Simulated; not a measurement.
(Si)2/(ZnS)16 zinc blende (110) superlattice on Si, space group Pmn2_1.

```yaml
crystal:
  lattice:
    - [3.86904, 0.00000, 0.00000]
    - [0.00000, 5.46735, 0.00000]
    - [0.00000, 0.00000, 34.58559]
  atoms:
    - { symbol: Si, position: [0.00000, 0.95128, 0.00041] }
    - { symbol: Si, position: [0.50000, 0.19783, 0.00074] }
    - { symbol: Si, position: [0.50000, 0.45128, 0.05545] }
    - { symbol: Si, position: [0.00000, 0.69783, 0.05512] }
    - { symbol: Zn, position: [0.00000, 0.97817, 0.10800] }
    - { symbol: S, position: [0.50000, 0.24811, 0.11214] }
    - { symbol: Zn, position: [0.50000, 0.51345, 0.16752] }
    - { symbol: S, position: [0.00000, 0.75907, 0.16775] }
    - { symbol: Zn, position: [0.00000, 0.00953, 0.22304] }
    - { symbol: S, position: [0.50000, 0.25789, 0.22258] }
    - { symbol: Zn, position: [0.50000, 0.50924, 0.27820] }
    - { symbol: S, position: [0.00000, 0.75778, 0.27843] }
    - { symbol: Zn, position: [0.00000, 0.00909, 0.33387] }
    - { symbol: S, position: [0.50000, 0.25781, 0.33371] }
    - { symbol: Zn, position: [0.50000, 0.50910, 0.38920] }
    - { symbol: S, position: [0.00000, 0.75775, 0.38931] }
    - { symbol: Zn, position: [0.00000, 0.00917, 0.44476] }
    - { symbol: S, position: [0.50000, 0.25782, 0.44470] }
    - { symbol: Zn, position: [0.50000, 0.50913, 0.50017] }
    - { symbol: S, position: [0.00000, 0.75780, 0.50022] }
    - { symbol: Zn, position: [0.00000, 0.00913, 0.55569] }
    - { symbol: S, position: [0.50000, 0.25780, 0.55565] }
    - { symbol: Zn, position: [0.50000, 0.50917, 0.61110] }
    - { symbol: S, position: [0.00000, 0.75782, 0.61116] }
    - { symbol: Zn, position: [0.00000, 0.00910, 0.66666] }
    - { symbol: S, position: [0.50000, 0.25775, 0.66656] }
    - { symbol: Zn, position: [0.50000, 0.50909, 0.72199] }
    - { symbol: S, position: [0.00000, 0.75781, 0.72215] }
    - { symbol: Zn, position: [0.00000, 0.00924, 0.77767] }
    - { symbol: S, position: [0.50000, 0.25778, 0.77743] }
    - { symbol: Zn, position: [0.50000, 0.50953, 0.83282] }
    - { symbol: S, position: [0.00000, 0.75789, 0.83328] }
    - { symbol: Zn, position: [0.00000, 0.01345, 0.88835] }
    - { symbol: S, position: [0.50000, 0.25907, 0.88811] }
    - { symbol: Zn, position: [0.50000, 0.47817, 0.94786] }
    - { symbol: S, position: [0.00000, 0.74811, 0.94372] }
```

The numbers are results of PBE (plane waves to 420 eV, PAW), not measurements. No spin–orbit coupling; PBE gaps are too small against experiment. Its k-point mesh 6×5×1, Fermi–Dirac width 0.01 eV.

Problem. List the levels next to the gap at Γ of this cell's own (folded) zone, from the top of the valence band (the table ends after a fixed count of bands, which can cut a degenerate set).

Solution. 
| band | E − E_v (eV) |
|---|---|
| v4 | -0.999 |
| v3 | -0.757 |
| v2 | -0.422 |
| v1 | 0.000 |
| c1 | 1.097 |
| c2 | 1.537 |
| c3 | 1.618 |
| c4 | 1.804 |
